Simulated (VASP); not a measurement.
Lattice constant a of rock-salt alkali halides: PBEsol against PBE

VASP (plane waves, PAW); cells keep the symmetry of their structure type. Static lattice, each level at its own minimum.

Here x stands for PBE a and y for PBEsol less PBE.

```
solid  PBE a (Å)  PBEsol less PBE (Å)  cut-off (eV)
-----  ---------  -------------------  ------------
LiF        4.069               -0.055           520
NaF        4.705               -0.068           520
LiCl       5.150               -0.083           520
KF         5.433               -0.113           520
LiBr       5.511               -0.097           520
NaI        6.532                    ?           520
KBr        6.713               -0.153           520
RbBr       7.022               -0.171           520
```

Fit y of the 7 rows that show it with a straight line. With u = x - 5.5, the rows have u = -1.4310, -0.7950, -0.3500, -0.0670, 0.0110, 1.2130, 1.5220. Means: u 0.014714, y -0.1057. About the means, the sum of products is -0.26664 and the sum of squares of u is 6.5932; the slope is their ratio. Least squares gives y = -0.1051 - 0.04044·u. Residuals (row less fit): -0.0078, 0.0050, 0.0079, -0.0106, 0.0085, 0.0012, -0.0044; standard error 0.0084 (degrees of freedom: 5). The slope is -0.0404 with a standard error of 0.0033.

Question: Estimate the missing y (x = 6.532); what did the run itself give?

Answer: u = 1.0320, so y = -0.1051 - 0.04044 × 1.0320 = -0.1468 Å. The calculation gives -0.123 Å, 0.0238 Å above the prediction (20.5 % of the range of y in the table). The row lies between fitted rows. From the scatter of the fitted rows alone, a prediction at this place has a standard error of 0.0096 Å, so the miss is 2.5 times that.

The rows are a random draw from the solids of this series computed here; series whose standard error about the line passes 12 to 30 % of the range of y, or with no trend, aren't shown in this form.
